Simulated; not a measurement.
The parent structure is Fe in the bcc (W type) structure (space group Im-3m, No. 229; a = 2.787 Å; ferromagnetic).

The values are results of PBEsol, no spin-orbit coupling, not measurements.

Base values:

```
Property           Result
---------------  --------
Volume per atom  10.82 Å³
Band gap             zero
```

It is then changed as follows: the moments start antiparallel in the pattern ↑↓ in a 2-atom cell (cell doubled with q = (0, 0, 1/2) in the reciprocal basis of the base), and the cell is relaxed again.

Starting cell:

```yaml
crystal:
  lattice:
    - [-1.39350, 1.39350, -1.39350]
    - [1.39350, -1.39350, -1.39350]
    - [-2.78699, -2.78699, 0.00000]
  atoms:
    - { symbol: Fe, position: [0.00000, 0.00000, 0.00000] }
    - { symbol: Fe, position: [0.50000, 0.50000, 0.50000] }
```

Signs of the starting moments, in the order of the atoms: + −.

**Question.** What happens to the energy relative to the base?

**Answer.** The energy rises by 0.03 eV/atom (to 0.01 eV only: unlike meshes or grids). This isn't the cost of antiparallel moments in bcc iron: the cell leaves bcc as it relaxes and ends as a tetragonally distorted fcc structure (I4/mmm, a = 2.394 Å, c = 3.549 Å), still antiferromagnetic.

**Question.** Estimate the effect on the volume per atom.

**Answer.** The volume per atom falls by 0.656 Å³ (10.82 Å³ → 10.17 Å³), with the change of structure from bcc to distorted fcc included.

**Question.** What happens to the band gap?

**Answer.** The band gap is still zero.

Other magnetic orders, which the real material may have, were not ruled out. Whether these cells are dynamically stable was not tested.
